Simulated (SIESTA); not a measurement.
A self-consistent single point of InAs (P1, 2 atoms in the cell) with SIESTA.

Level of theory: GGA PBE with spin-orbit coupling, numerical atomic orbitals DZP, PseudoDojo PBE fully relativistic norm-conserving potentials (rewritten from UPF to PSML) in SIESTA 5.4.2.

```yaml
crystal:
  lattice:
    - [0.00000, 3.05356, 3.05356]
    - [3.05356, 0.00000, 3.05356]
    - [3.05356, 3.05356, 0.00000]
  atoms:
    - { symbol: In, position: [0.75188, 0.75550, 0.74800] }
    - { symbol: As, position: [0.99812, 0.99450, 0.00200] }
```

Reference input (self-consistent single point, DFT, GGA PBE, numerical atomic orbitals DZP, PseudoDojo PBE standard norm-conserving potentials (rewritten from UPF to PSML)): XC.functional = GGA; XC.authors = PBE; potentials = PseudoDojo PBE standard; PAO.BasisSize = DZP; PAO.EnergyShift = 0.01 Ry; MeshCutoff = 350 Ry; kgrid.MonkhorstPack = 6 6 6; OccupationFunction = MP; OccupationMPOrder = 0; ElectronicTemperature = 1160.45 K; MaxSCFIterations = 150; SCF.Mixer.Method = Pulay. This run's input differs from it in these lines:

```diff
@@ -1,2 +1,2 @@
-# files in the folder: In.psml As.psml (PseudoDojo PBE standard)
+# files in the folder: In.psml As.psml (PseudoDojo PBE fully relativistic)
 SystemName  InAs
@@ -35,2 +35,7 @@
 ElectronicTemperature        1160.45 K
+Spin                         spin-orbit
+%block DM.InitSpin
+  1 0.00 0.00 0.00
+  2 0.00 0.00 0.00
+%endblock DM.InitSpin
```

Log, with long lists cut:

```
        iscf     Eharris(eV)        E_KS(eV)     FreeEng(eV)     dDmax    Ef(eV) dHmax(eV)
   scf:    1    -4691.266810    -4690.918068    -4690.918469  0.670548 -3.876604  4.306982
     spin moment: {S} , |S| = {   -0.00000   -0.00000    0.00000 }     0.00000
   scf:    2    -4691.186786    -4691.056528    -4691.057131  0.011969 -3.890155  3.552476
     spin moment: {S} , |S| = {    0.00000   -0.00000    0.00000 }     0.00000
   scf:    3    -4691.439259    -4691.300649    -4691.301040  0.045932 -3.856365  0.861849
     spin moment: {S} , |S| = {   -0.00000   -0.00000    0.00000 }     0.00000
   [... lines left out ...]
     spin moment: {S} , |S| = {   -0.00000   -0.00000    0.00000 }     0.00000
   scf:    9    -4691.312079    -4691.312079    -4691.312461  0.000042 -3.958178  0.000836
     spin moment: {S} , |S| = {    0.00000   -0.00000   -0.00000 }     0.00000
   scf:   10    -4691.312079    -4691.312079    -4691.312461  0.000016 -3.958241  0.000050
     spin moment: {S} , |S| = {   -0.00000    0.00000   -0.00000 }     0.00000
   scf:   11    -4691.312079    -4691.312079    -4691.312461  0.000001 -3.958246  0.000010
     spin moment: {S} , |S| = {    0.00000   -0.00000    0.00000 }     0.00000
SCF Convergence by DM+H criterion
max |DM_out - DM_in|         :     0.0000011102
max |H_out - H_in|      (eV) :     0.0000101581
SCF cycle converged after 11 iterations

Using DM_out to compute the final energy and forces

siesta: E_KS(eV) =            -4691.3121

siesta: E_KS - E_eggbox =     -4691.3121

siesta: Atomic forces (eV/Ang):
     1   -0.153771   -0.014882   -0.315519
     2    0.153295    0.012546    0.313149
   Tot   -0.000476   -0.002336   -0.002370
   Max    0.315519
   Res    0.202130    sqrt( Sum f_i^2 / 3N )
   Max    0.315519    constrained

Stress tensor Voigt[x,y,z,yz,xz,xy] (kbar):      -25.79      -25.92      -25.59       -6.01       -0.99      -11.34
(Free)E + p*V (eV/cell)    -4690.3967
Target enthalpy (eV/cell)    -4691.3125

siesta: Program's energy decomposition (eV):
siesta: Enl(+so)=     -1825.092038
   [... lines left out ...]
siesta: FreeEng =     -4691.312461
siesta: Cell volume =         56.944183 Ang**3
siesta:          25.76615464         46.61719003  kBar
   [... lines left out ...]

Total              28.00000   0.00000      0.000  -0.000   0.000

Mulliken Atomic Populations:
Atom #   charge [q] valence [e]           S      Sx [e]      Sy [e]      Sz [e]  Species
     1    -0.382333   13.382333    0.000000   -0.000000   -0.000000   -0.000000  In
     2     0.382333   14.617667    0.000000    0.000000    0.000000    0.000000  As
 Total     0.000000                0.000000    0.000000   -0.000000    0.000000
```

The run converged in 11 iterations. Against the reference run the pressure moves little (2.60 to 2.58 GPa), the largest force moves little (0.346 to 0.351 eV/Å) and the gap on the mesh goes from 0.096 to 0.112 eV. This gap belongs to the displaced atoms and the coarse 6 × 6 × 6 mesh. It isn't the band gap of ideal InAs, which PBE is known to close, and its rise doesn't show that spin-orbit coupling widens that gap.

The starting cell comes from a database of computed structures (which also holds hypothetical and non-ambient phases and stackings), without a prior relaxation at this level. Its atoms were displaced at random from the sites of space group no. 216. Values carry the incompleteness of an atom-centred basis.

Cost on one core of a shared machine: roughly 30 s.
